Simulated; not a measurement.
Starting structure for NH3 on monolayer 1H MoS2, one in a 3x3 cell, started at the site 'bridge S-S (span 3.2 Å)'.

Host crystal: monolayer 1H MoS2, with a band gap (PBE, scalar-relativistic without spin-orbit coupling).

```
CELL_PARAMETERS angstrom
      9.55396     0.00000     0.00000
     -4.77698     8.27397     0.00000
      0.00000     0.00000    22.50000
ATOMIC_POSITIONS crystal
  Mo 0.11111 0.22222 0.50000
  Mo 0.11111 0.55556 0.50000
  Mo 0.11111 0.88889 0.50000
  Mo 0.44444 0.22222 0.50000
  Mo 0.44444 0.55556 0.50000
  Mo 0.44444 0.88889 0.50000
  Mo 0.77778 0.22222 0.50000
  Mo 0.77778 0.55556 0.50000
  Mo 0.77778 0.88889 0.50000
  S  0.22222 0.11111 0.56945
  S  0.22222 0.44444 0.56945
  S  0.22222 0.77778 0.56945
  S  0.55556 0.11111 0.56945
  S  0.55556 0.44444 0.56945
  S  0.55556 0.77778 0.56945
  S  0.88889 0.11111 0.56945
  S  0.88889 0.44444 0.56945
  S  0.88889 0.77778 0.56945
  S  0.22222 0.11111 0.43055
  S  0.22222 0.44444 0.43055
  S  0.22222 0.77778 0.43055
  S  0.55556 0.11111 0.43055
  S  0.55556 0.44444 0.43055
  S  0.55556 0.77778 0.43055
  S  0.88889 0.11111 0.43055
  S  0.88889 0.44444 0.43055
  S  0.88889 0.77778 0.43055
  N  0.05556 0.27778 0.63612
  H  0.15394 0.27778 0.65301
  H  0.05556 0.37617 0.65301
  H  0.95717 0.17939 0.65301
```

Method: PBE with D3(BJ) dispersion (plane waves to 420 eV, PAW).

Slab: 31 atoms; k 2x2x1, smearing 0.01 eV, dipole-corrected; 1 atoms held, the rest relaxed; no symmetry held; no spin, no spin-orbit, no U. Held atoms (counted from 1): 5.

Q: Which atoms move most when this structure relaxes, how far, and what energy is gained?

A: the energy falls by 2.31 eV. At the end no host atom lies within bonding distance. In D3-corrected PBE it is, or lies within 0.03 eV of, the lowest of the starts that converged. Moves over a fifth of the largest (Å, atoms counted from 1):

```json
[
 {"atom": "H31", "Δx": "-1.05", "Δy": "0.74", "Δz": "1.28"},
 {"atom": "N28", "Δx": "-0.76", "Δy": "0.43", "Δz": "1.22"},
 {"atom": "H30", "Δx": "-0.23", "Δy": "0.54", "Δz": "1.28"},
 {"atom": "H29", "Δx": "-0.83", "Δy": "-0.07", "Δz": "1.06"}
]
```

Path of the relaxation:

```
step  E − E_final (eV)  largest force component (eV/Å)
----  ----------------  ------------------------------
1                2.307                           4.237
5                0.205                           0.306
8                0.023                           0.136
12               0.005                           0.058
15               0.003                           0.071
20               0.001                           0.121
23               0.000                           0.011
28               0.000                           0.012
```
